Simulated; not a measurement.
## Unnamed-code run on a sheet of PbI2 (3 atoms in the cell): self-consistent single point

Level of theory: PBEsol, default PAW files made with PBE (plane waves; the unnamed code).

Input:

Unnamed-code input:
```yaml
crystal:
  lattice:
    - [4.489410, 0.000000, 0.000000]
    - [-2.244706, 3.887943, 0.000000]
    - [0.000000, 0.000000, 17.742214]
  atoms:
    - { symbol: Pb, position: [0.000000, 0.000000, 0.500000] }
    - { symbol: I, position: [0.333333, 0.666667, 0.605461] }
    - { symbol: I, position: [0.666667, 0.333333, 0.394539] }
basis:
  ecutwfc: 30.9 Ry
kpoints:
  mp_grid:
    grid: [7, 7, 1]
hamiltonian:
  xc: pbesol
  pseudopotentials:
    kind: paw
scf:
  occupations:
    method: methfessel_paxton
    width: 0.0147 Ry
output:
  forces: true
  eigenvalues: true
  stress: true
```

The program printed (abridged):

```
WARN the atoms were moved onto the symmetric positions of the space group found under crystal.symmetry.tolerance 1.0e-5 (fractional …
WARN dft: RAYON_NUM_THREADS=1 ignored (pool sized by the plan → 1); use --threads N
Pseudopotentials: kind: paw
Pseudopotential: Pb, paw, valence charge 14
Pseudopotential: I, paw, valence charge 17
Crystal: 3 atoms, lattice volume = 309.683 Å³
Basis set: ecut = 420.4159175005146 eV, 6125 PW (Γ), exchange–correlation on 64×64×240 points (8 copies of the dense FFT grid, shifted against one another)
Bands: 29, of which v1, the nominal top of the filled ones, is band 24 counted from 1 (23 counted from 0)
Symmetry: 12 space group operations
Space group: P-3m1 (ITA 164), of the structure as read, at distance tolerance 6.8e-5 Å
k-points: 8 of 49
PAW frozen core: Pb, regenerated for the run's functional, and the local potential with it
PAW frozen core: I, regenerated for the run's functional, and the local potential with it
Initial density: superposition of atomic densities (neutral atoms: chi_scale 0, normalization atom), corrected by the library's trained network
Initial wavefunctions: pseudopotential atomic-orbital guess
Eigensolver: davidson
Functional: x = pbesol(κ = 0.804, μ = 0.12345679012345678), c = pbesol(β = 0.046)
SCF iter   1: F=—  HF=-26621.319663 eV  |F-HF|=—  |Δ(HF+E_count)|=         —  Δρ=1.44e-3  dr2=1.77e-2  ethr=1.77e-3  ⟨swp⟩=8.4  Hψ=1211  notcnv=0
all-band conjugate gradients solve this SCF's bands
preconditioner: auto → Resta (q_TF=auto, 2.000 Å⁻¹)
SCF iter   2: F=—  HF=-26621.316474 eV  |F-HF|=—  |Δ(HF+E_count)|=   3.19e-3  S|Δr|=    0.00e0  Δρ=7.35e-4  dr2=1.28e-3  ethr=3.68e-5  ⟨swp⟩=2.0  Hψ=344  notcnv=0
SCF iter   3: F=—  HF=-26621.316746 eV  |F-HF|=—  |Δ(HF+E_count)|=   2.73e-4  S|Δr|=    0.00e0  Δρ=3.21e-4  dr2=2.75e-4  ethr=2.67e-6  ⟨swp⟩=2.0  Hψ=336  notcnv=0
SCF iter   4: F=—  HF=-26621.316946 eV  |F-HF|=—  |Δ(HF+E_count)|=   2.00e-4  S|Δr|=    0.00e0  Δρ=6.93e-5  dr2=2.14e-5  ethr=5.73e-7  ⟨swp⟩=2.0  Hψ=272  notcnv=0
SCF iter   5: F=—  HF=-26621.317015 eV  |F-HF|=—  |Δ(HF+E_count)|=   6.93e-5  S|Δr|=    0.00e0  Δρ=2.12e-5  dr2=3.19e-6  ethr=4.46e-8  ⟨swp⟩=2.0  Hψ=405  notcnv=0  defer=3
SCF iter   6: F=-26621.317015 eV  HF=-26621.317015 eV  |F-HF|=2.56e-7  |Δ(HF+E_count)|=   1.96e-7  S|Δr|=    0.00e0  Δρ=4.65e-6  dr2=6.07e-8  ethr=2.08e-10  ⟨swp⟩=11.6  Hψ=1475  notcnv=0
SCF 1 converged in 6 iterations: F = -26621.317015 eV  dr2 = 6.07e-8
SCF converged after 6 iterations
Stability not checked (fill_not_monotonic)
Free energy (F): -26621.317015 eV
Harris-Foulkes:  -26621.317015 eV  (|F-HF|=2.56e-7)
Internal energy: -26621.317015 eV  (E = F + TS)
E sigma→0 (E₀):  -26621.317015 eV
Fermi energy:    -0.502153 eV
Step filling:    the computed levels leave a gap of 2.4850 eV = 12.4 smearing widths
--- Per-component energies (eV) ---
  E_band       = -1193.364533
  E_kinetic    = 665.157319
  E_local      = -21379.456765  (includes V_loc(G=0)·N_el)
  E_nonlocal   = 174.105697
  E_hartree    = 10449.944823
  E_xc         = -473.227298
  E_vxc        = -389.085787  (∫ρ·V_xc dr)
  E_paw        = -19725.653440  (= ΣΔE_a)
  E_vpaw       = -1163.981999  (= ΣTr[D̂ρ^β])
  E_aug_tail   = 0.000060  (compensation charges beyond the density's cutoff)
  E_ewald      = 3666.926188
  E_core_change = 0.886401  (= ΣΔE_core)
  E_smearing   = 0.000000  (= −TS)
  E_closure    = -0.000000  (closes the sum)
  Σ components = -26621.317015   (vs F -26621.317015, Δ=0.00e0)
--- Forces (eV/Å), atoms counted from 1 ---
  atom   1  Pb     0.00000000     0.00000000     0.00000000
  atom   2  I      0.00000000    -0.00000000     0.06919860
  atom   3  I     -0.00000000     0.00000000    -0.06919860
  max |Σ_I F_I| component: 6.94e-18 eV/Å
--- Stress (GPa, compression-positive) ---
        0.213583       0.000000       0.000000
        0.000000       0.213583      -0.000000
        0.000000      -0.000000       0.133883
  P = ⅓ Tr σ = 0.1870 GPa (1.870 kbar)
  The stress holds the Pulay correction. Without it, at fixed plane waves, as pw.x and ABINIT print it: P = 0.1795 GPa
--- Band table (eV; the first three rows and the last of 8) ---
  k-point 0: bands = ["-45.4595", "-45.4595", "-45.4595", "-45.4595", "-45.4595", "-45.4595", "-45.4540", "-45.4540", "-45.4539", "-45.4539", "-17.6178", "-17.6178", "-17.5958", "-17.5892", "-17.5892", "-13.8168", "-13.2473", "-8.4372", "-3.0117", [...]
  k-point 1: bands = ["-45.4596", "-45.4595", "-45.4595", "-45.4595", "-45.4595", "-45.4594", "-45.4540", "-45.4539", "-45.4539", "-45.4539", "-17.6263", "-17.6146", "-17.5936", "-17.5909", "-17.5882", "-13.7214", "-13.1893", "-8.5170", "-3.3784", [...]
  k-point 2: bands = ["-45.4596", "-45.4595", "-45.4595", "-45.4595", "-45.4594", "-45.4594", "-45.4539", "-45.4539", "-45.4538", "-45.4538", "-17.6471", "-17.6098", "-17.5969", "-17.5847", "-17.5836", "-13.4743", "-13.0657", "-8.7513", "-4.2629", [...]
  k-point 7: bands = ["-45.4596", "-45.4596", "-45.4595", "-45.4595", "-45.4593", "-45.4593", "-45.4538", "-45.4538", "-45.4538", "-45.4537", "-17.6483", "-17.6290", "-17.5904", "-17.5852", "-17.5784", "-13.0882", "-12.9798", "-9.0837", "-4.4758", [...]
```

The run converged in 6 iterations.

The starting cell was generated: these elements placed on a structure prototype, without a prior relaxation; it need not be a known phase or ordering of this composition. Its lattice was rescaled in the plane by a random factor within 2.5 % of one. Spin-orbit coupling is off.
